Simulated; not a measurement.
The parent structure is ZrO2 (space group P4_2/nmc, No. 137; a = 3.6210 Å, c = 5.2828 Å).

(Cell as relaxed with PBE.)

Levels (PAW): PBE (420 eV, without spin-orbit coupling); PBEsol (420 eV, no spin-orbit coupling).

Each level relaxes its own structure.

| quantity | PBE | PBEsol |
|---|---|---|
| volume per atom | 11.54 Å³ | ? |
| lattice parameter a | 3.621 Å | ? |
| lattice parameter c | 5.283 Å | ? |
| band gap | 4.04 eV | ? |
| gap character | indirect, k = (0.222, 0.222, 0) in the run's primitive reciprocal basis → Γ | ? |
| electron mass | 2.3 mₑ along c, 0.61 mₑ across | ? |

Question: What does PBEsol give?

Answer: 
- volume per atom, PBEsol: 11.09 Å³
- lattice parameter a, PBEsol: 3.584 Å
- lattice parameter c, PBEsol: 5.177 Å
- band gap, PBEsol: 4.00 eV
- gap character, PBEsol: indirect, M–Γ (56 % along) → Γ
- electron mass, PBEsol: 2.1 mₑ along c, 0.57 mₑ across

PBE's volume per atom lies 0.458 Å³ above PBEsol's (4.1 %); PBE's lattice parameter a lies 0.037 Å above PBEsol's (1.0 %); PBE's lattice parameter c lies 0.106 Å above PBEsol's (2.0 %); PBE's band gap lies 0.04 eV above PBEsol's; they agree on the gap character: indirect, from nearly the same point on the M–Γ line, (0.222, 0.222, 0) with PBE and (0.219, 0.219, 0) with PBEsol, to Γ. Neither level is exact; PBEsol is the comparison here, not a measurement.

Masses are band curvatures over ±0.01 Å⁻¹ around the edge. Whether these cells are dynamically stable was not tested. This is not the structure that ZrO2 has at room temperature and ambient pressure.
